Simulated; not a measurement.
## Effect of Nb → Y on Nb

Consider Nb in the bcc (W type) structure (space group Im-3m, No. 229; a = 3.2722 Å).

It is then changed as follows: Y takes the place of Nb on all its sites; the structure is relaxed again.

Computed with PBEsol (plane waves to 420 eV, PAW, spin-orbit coupling left out), earlier PAW set. Settings: 16×16×16 k-points, 0.05 eV Fermi–Dirac smearing, for the changed cell.

| quantity | base | changed | shift |
|---|---|---|---|
| volume per atom | 17.52 Å³ | 31.37 Å³ | +13.855 Å³ |
| density | 8.81 g/cm³ | 4.71 g/cm³ | -4.10 g/cm³ |
| lattice parameter a | 3.272 Å | 3.974 Å | +0.702 Å |
| space group | Im-3m (No. 229) | Im-3m (No. 229) | – |
| shortest interatomic distance | 2.834 Å | 3.441 Å | +0.6075 Å |
| band gap | zero | zero | – |

Final structure:

```
Y
1.0
   -1.98686     1.98686     1.98686
    1.98686    -1.98686     1.98686
    1.98686     1.98686    -1.98686
Y
1
Direct
  0.00000   0.00000   0.00000
```

No phonon test of stability was made. Bcc Y is the high-temperature phase of yttrium, which is hcp at room temperature; the cell here is relaxed without thermal motion. The base started in P-1 and relaxed to Im-3m at this level. The final runs are not spin-polarised. The density of states at the Fermi level is higher in bcc Y (2.5 states/eV per atom) than in Nb (1.4).

The program is a first-principles code.
